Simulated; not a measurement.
Substrate model: C(111) 1x1 surface, 12 top atoms, 3 bilayers, bottom bilayer H-capped and fixed, every top atom capped by H; cell 7.5 x 8.7 Å; about 5 Å thick over the host's atoms, 36 atoms held. Computed with PBE-D3(BJ) (plane waves to 420 eV, PAW). k mesh 2 x 1 x 1. The slab states were run without spin polarisation. No spin-orbit coupling. No Hubbard U. Results hold for this slab, coverage and mesh. Energies are static: no zero-point or thermal part. Each state was relaxed from one prepared geometry.

One WCl6 a cell is brought to C(111):H. Relaxed result near the molecule:

```
atom    x (Å)  y (Å)   z (Å)
------  -----  -----  ------
H(15)   1.255  2.178   7.815
H(30)   0.002  4.351   7.816
H(31)   1.260  6.529   7.817
H(47)   3.771  2.178   7.818
H(62)   2.514  4.353   7.818
H(63)   3.769  6.531   7.816
H(94)   5.028  4.353   7.818
W(a0)   2.297  4.412  11.654
Cl(a1)  2.305  2.527  10.273
Cl(a2)  2.296  6.293  12.969
Cl(a3)  3.944  5.359  10.297
Cl(a4)  0.644  3.455  12.930
Cl(a5)  3.934  3.454  12.949
Cl(a6)  0.660  5.371  10.291
```

Q: What is the adsorption energy against the free WCl6 and the slab before, and how much of it is dispersion?

A: -0.84 eV (negative: bound); the D3 term gives -0.62 eV of it. Its closest contacts to the rest of the cell: Cl(a1)...H(15) 2.70 Å, Cl(a3)...H(63) 2.75 Å, Cl(a6)...H(30) 2.76 Å.
